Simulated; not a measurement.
Gap of wurtzite MgSe, (11-20) cell, strained to AlAs (MgSe held in this type, which need not be the stable form; held in plane at the lattice of AlAs), on one geometry relaxed at PBE.

Levels used, each named beside its values: r2SCAN (plane waves to 500 eV, PAW); HSE06 (plane waves to 420 eV, PAW). Geometries and values that name no level are of the first. Spin–orbit coupling is left out. Its k-point mesh 5×5×7, Fermi–Dirac width 0.01 eV. HSE06 ran on meshes of its own (3×3×5); its edges and gaps are taken over the mesh and over extra points off it, mostly where PBE has its edges.

```tsv
level	gap (eV)
r2SCAN	___
HSE06	3.51
```

Task: Some entries are withheld; supply them.

Result: 
- r2SCAN, gap (eV): 3.23
